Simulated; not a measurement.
## A computed series for Bi2Se3: pressure series

Base system: Bi$_{2}$Se$_{3}$ in the Bi2Te3 type structure (space group R-3m, No. 166; a = 4.082 Å, c = 27.664 Å (hexagonal axes)).

Cell and atoms are relaxed at each pressure.

Level of theory: PBEsol-D3(BJ) (plane waves to 420 eV, PAW, no spin-orbit coupling), earlier PAW set.

Candidates:
(a) pressure −1 GPa
(b) pressure 30 GPa
(c) pressure 45 GPa
(d) pressure 18 GPa
(e) pressure 60 GPa

Base values:

```
Quantity   Result
---------  ------
c/a ratio   6.778
```

Task: Order them by c/a ratio, highest first.

Result: (e) pressure 60 GPa (9.962), (c) pressure 45 GPa (9.323), (b) pressure 30 GPa (8.351), (d) pressure 18 GPa (6.980), (a) pressure −1 GPa (6.814)

A case with no gap was solved on a k-mesh chosen for an insulator, which is coarse for it. From pressure 30 GPa on, the axis ratios lie over 15 % from the base's, so the cell there is far from its starting form. Load acts through the strain it causes; cell and atoms are relaxed under it. No phonon test of stability was made. No other phases were tried under pressure. All final runs are without spin polarisation.

The program is a code for electronic structure.
